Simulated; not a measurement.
**K2Te: energy against strain**

K2Te (antifluorite, Fm-3m, 44.138 Å³/atom and stress up to 0.01 GPa in the relaxed cell) under an equal strain ε in the (001) plane with the normal axis free, as in a coherent film. PBEsol in a plane-wave DFT program (PAW, default set), 420 eV, 7×7×7 Γ-centred mesh, Fermi-Dirac smearing 0.05 eV; ions are relaxed, or left where forces stay under 0.02 eV/Å, within the symmetry of each cell.

Here s stands for strain and y for E less E0.

| strain (%) | E less E0 (meV/atom) |
|---|---|
| -1.50 | 1.68 |
| -1.00 | 0.75 |
| -0.50 | 0.19 |
| 0.00 | 0.00 |
| 0.50 | 0.17 |
| 1.00 | 0.69 |
| 1.50 | 1.57 |
| 3.00 | ? |

Taking a parabola for y over the 7 complete rows: Least squares gives y = -0.001 - 0.0336·s + 0.7224·s². Residuals (row less fit): 0.005, -0.005, -0.006, 0.001, 0.007, 0.002, -0.004; standard error 0.006 (degrees of freedom: 4). The quadratic coefficient over the volume, 0.7224 meV × 10⁴ × 0.1602 / 44.138 Å³, is the biaxial elastic modulus of this plane = 26.2 ± 0.1 GPa (± standard error of the fit, which holds the terms cut off).

### Question
What does the fit predict for y at s = 3.00, and how far is the calculated value from it?

### Answer
y = -0.001 - 0.0336 × 3.0 + 0.7224 × 3.0² = 6.400 meV/atom. The calculation gives 6.27 meV/atom, 0.130 meV/atom below the prediction (2.1 % of the range of y in the table). The row lies outside the fitted rows, so this is an extrapolation. From the scatter of the fitted rows alone, a prediction at this place has a standard error of 0.025 meV/atom, so the miss is 5.2 times that.

A polynomial of degree 3 through the 12 other runs of the series gives 6.27 there, so most of the miss is curvature that the fit leaves out. The start is a measured cell from the literature; how it stands against other phases or cation orders wasn't checked. Spin-orbit coupling is left out, which can shift these values for the heavy elements here. Rows are the converged runs of the series near zero and its far end, less any whose ions stayed unrelaxed beside relaxed ones; series whose fitted rows scatter by over a few per cent of the range, as at a crossing or softening among them, aren't shown in this form. Most that stay on the fit to the last digits aren't either.
